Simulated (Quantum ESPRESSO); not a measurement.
**Worked example: self-consistent single point of Ge (Fd-3m, 2 atoms in the cell) in Quantum ESPRESSO**

Method: PBE, PSlibrary ultrasoft (PBE) pseudopotentials (plane waves; Quantum ESPRESSO 7.5).

The input file:

```fortran
&control
   calculation = 'scf'
   prefix = 'pwscf'
   outdir = './tmp/'
   pseudo_dir = './'
   tprnfor = .true.
   tstress = .true.
/
&system
   ibrav = 0
   celldm(1) = 7.5982376715
   nat = 2
   ntyp = 1
   ecutwfc = 30
   ecutrho = 180
   occupations = 'smearing'
   smearing = 'fd'
   degauss = 0.000734986
/
&electrons
   conv_thr = 1.0d-10
   mixing_beta = 0.7
/
ATOMIC_SPECIES
Ge    72.6300  Ge.pbe-n-rrkjus_psl.1.0.0.UPF
CELL_PARAMETERS alat
   0.0000000000     0.7071067812     0.7071067812
   0.7071067812     0.0000000000     0.7071067812
   0.7071067812     0.7071067812     0.0000000000
ATOMIC_POSITIONS crystal
Ge    0.0000000000    0.0000000000    0.0000000000
Ge    0.2500000000    0.2500000000    0.2500000000
K_POINTS automatic
8 8 8  0 0 0
```

Output (repeated stretches shortened):

```
     Message from routine setup:
     using ibrav=0 with symmetry is DISCOURAGED, use correct ibrav instead
     G-vector sticks info
     --------------------
     sticks:   dense  smooth     PW     G-vecs:    dense   smooth      PW
     Sum         721     475    151                12627     6855    1243

     bravais-lattice index     =            0
     lattice parameter (alat)  =       7.5982  a.u.
     unit-cell volume          =     310.1870 (a.u.)^3
     number of atoms/cell      =            2
     number of atomic types    =            1
     number of electrons       =         8.00
     number of Kohn-Sham states=            8
     kinetic-energy cutoff     =      30.0000  Ry
     charge density cutoff     =     180.0000  Ry
     scf convergence threshold =      1.0E-10
     mixing beta               =       0.7000
     number of iterations used =            8  plain     mixing
     Exchange-correlation= PBE
                           (   1   4   3   4   0   0   0)

     crystal axes: (cart. coord. in units of alat)
               a(1) = (   0.000000   0.707107   0.707107 )
               a(2) = (   0.707107   0.000000   0.707107 )
               a(3) = (   0.707107   0.707107   0.000000 )

     reciprocal axes: (cart. coord. in units 2 pi/alat)
               b(1) = ( -0.707107  0.707107  0.707107 )
               b(2) = (  0.707107 -0.707107  0.707107 )
               b(3) = (  0.707107  0.707107 -0.707107 )

     ./Ge.pbe-n-rrkjus_psl.1.0.0.UPF
     Pseudo is Ultrasoft + core correction, Zval =  4.0
     Using radial grid of 1207 points,  4 beta functions with:
     Q(r) pseudized with 0 coefficients

     atomic species   valence    mass     pseudopotential
     Ge                4.00    72.63000     Ge( 1.00)

     48 Sym. Ops., with inversion, found (24 have fractional translation)

   Cartesian axes

     site n.     atom                  positions (alat units)
         1        Ge     tau(   1) = (   0.0000000   0.0000000   0.0000000  )
         2        Ge     tau(   2) = (   0.3535534   0.3535534   0.3535534  )

     number of k points=    29  Fermi-Dirac smearing, width (Ry)=  0.0007
                       cart. coord. in units 2pi/alat
        k(    1) = (   0.0000000   0.0000000   0.0000000), wk =   0.0039062
        k(    2) = (   0.0883883   0.0883883  -0.0883883), wk =   0.0312500
        k(    3) = (   0.1767767   0.1767767  -0.1767767), wk =   0.0312500
   [... 26 lines left out ...]

     Dense  grid:    12627 G-vectors     FFT dimensions: (  36,  36,  36)

     Smooth grid:     6855 G-vectors     FFT dimensions: (  32,  32,  32)

     Initial potential from superposition of free atoms

     starting charge       7.9985, renormalised to       8.0000

     Self-consistent Calculation

     iteration #  1     ecut=    30.00 Ry     beta= 0.70
     Davidson diagonalization with overlap
     ethr =  1.00E-02,  avg # of iterations =  3.0

     Threshold (ethr) on eigenvalues was too large:
     Diagonalizing with lowered threshold

     Davidson diagonalization with overlap
     ethr =  3.85E-04,  avg # of iterations =  2.1

     total energy              =     -23.56908123 Ry
     estimated scf accuracy    <       0.03129326 Ry

     iteration #  2     ecut=    30.00 Ry     beta= 0.70
     Davidson diagonalization with overlap
     ethr =  3.91E-04,  avg # of iterations =  1.0

     total energy              =     -23.56982490 Ry
     estimated scf accuracy    <       0.00171307 Ry

     iteration #  3     ecut=    30.00 Ry     beta= 0.70
     Davidson diagonalization with overlap
     ethr =  2.14E-05,  avg # of iterations =  2.4

     total energy              =     -23.56987453 Ry
     estimated scf accuracy    <       0.00001539 Ry

     iteration #  4     ecut=    30.00 Ry     beta= 0.70
     Davidson diagonalization with overlap
     ethr =  1.92E-07,  avg # of iterations =  2.8

     total energy              =     -23.56987783 Ry
     estimated scf accuracy    <       0.00000012 Ry

     iteration #  5     ecut=    30.00 Ry     beta= 0.70
     Davidson diagonalization with overlap
     ethr =  1.55E-09,  avg # of iterations =  2.6

     total energy              =     -23.56987793 Ry
     estimated scf accuracy    <          2.1E-09 Ry

     iteration #  6     ecut=    30.00 Ry     beta= 0.70
     Davidson diagonalization with overlap
     ethr =  2.59E-11,  avg # of iterations =  2.5

     End of self-consistent calculation

          k = 0.0000 0.0000 0.0000 (   869 PWs)   bands (ev):

    -6.9772   5.6374   5.6455   5.6455   5.6455   8.2144   8.2144   8.2144

          k = 0.0884 0.0884-0.0884 (   881 PWs)   bands (ev):

    -6.7913   3.2861   5.3205   5.3205   6.6797   8.6588   8.6588   9.1414

   [... 27 blocks of this kind left out ...]

     the Fermi energy is     5.6548 ev

!    total energy              =     -23.56987793 Ry
     estimated scf accuracy    <          1.9E-11 Ry
     smearing contrib. (-TS)   =      -0.00000635 Ry
     internal energy E=F+TS    =     -23.56987158 Ry

     The total energy is F=E-TS. E is the sum of the following terms:
     one-electron contribution =       4.55384306 Ry
     hartree contribution      =       1.17071949 Ry
     xc contribution           =     -13.25264510 Ry
     ewald contribution        =     -16.04178904 Ry

     convergence has been achieved in   6 iterations

     Forces acting on atoms (cartesian axes, Ry/au):

     atom    1 type  1   force =    -0.00000000    0.00000000   -0.00000000
     atom    2 type  1   force =     0.00000000   -0.00000000    0.00000000

     Total force =     0.000000     Total SCF correction =     0.000000

          total   stress  (Ry/bohr**3)                   (kbar)     P=       28.40
   0.00019305  -0.00000000   0.00000000           28.40       -0.00        0.00
  -0.00000000   0.00019305   0.00000000           -0.00       28.40        0.00
   0.00000000   0.00000000   0.00019305            0.00        0.00       28.40

   JOB DONE.
```

The run converged in 6 iterations.

The starting cell has typed, rounded lattice constants, without a prior relaxation at this level. Its lattice was rescaled by up to half a per cent.
